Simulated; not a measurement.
DFT, r2SCAN, plane waves, the program's default PAW files: Li3P, long cell, atoms displaced (from the phase in space group 194, mp-736) (Li30P10), 40 atoms. Basis and mesh were picked for this test and aren't claimed converged.

```
Item                                                        Value
------------------------------  ---------------------------------
cell                            4.22, 4.22, 37.74 Å; 90, 90, 120°
distance to the nearest atom                       2.36 to 2.54 Å
task                                                 single point
k mesh                                                      4×4×1
hamiltonian.xc                                             r2scan
kind of files                                                 paw
scf.occupations.method                                fermi_dirac
scf.occupations.width                                     0.05 eV
scf.initial_density.chi_scale                                 0.1
output.forces                                                true
binding of workers (--pin)                                    off
k-point pools (--kpoint-pools)                                  1
memory maximum (--max-ram)                                   8GiB
accuracy                                         medium (default)
basis.precision                                    auto (default)
basis.xc_grid                                         4 (default)
scf.eigensolver.kind                               auto (default)
scf.convergence.dr2_threshold               5.81772e-07 (default)
scf.lower_state_search                            light (default)
k-points after symmetry                                        10
bands at the start                                            110
electrons                                                     140
plane waves at Γ                                            14867
cutoff (eV)                                                   500
FFT grid                                                32×32×288
symmetry operations                                             1
```

Settings of this run: scf.mixing.algorithm = anderson, scf.mixing.preconditioner = auto, scf.mixing.ndim = 1, scf.algorithm = auto; 4 threads.

```tsv
iteration	dr2 (eV)	Hψ
1	4.78e0	6663
2	1.80e0	1391
3	7.43e-1	872
4	3.34e-1	874
5	1.57e-1	899
6	7.43e-2	903
7	3.49e-2	946
8	1.64e-2	876
9	7.68e-3	808
10	3.59e-3	830
11	1.68e-3	807
12	7.81e-4	805
13	3.64e-4	798
14	1.70e-4	1110
15	7.99e-5	792
16	3.75e-5	788
17	1.77e-5	827
18	8.34e-6	793
19	3.95e-6	814
20	1.87e-6	793
21	8.88e-7	830
22	4.21e-7	2392
```

It converged after 22 SCF iterations.

Q: Which change of one setting makes this cycle converge in far fewer steps?

A: This is not unique; one that fits is scf.mixing.ndim = not set (9 SCF iterations) or scf.mixing.ndim = 4 (9 SCF iterations) or scf.mixing.ndim = 16 (9 SCF iterations), all else kept. With more settings changed, the fewest of all runs of this system: scf.mixing.algorithm = auto (default), scf.mixing.preconditioner = local_kerker, scf.mixing.ndim = not set (7). In that run the program took: scf.eigensolver.kind band_cg, --slots 4. The first change moves the result by: energy under 0.001 meV/atom, forces (largest component) 0.037 meV/Å. Counts are of single runs.

Keys are those of the program.
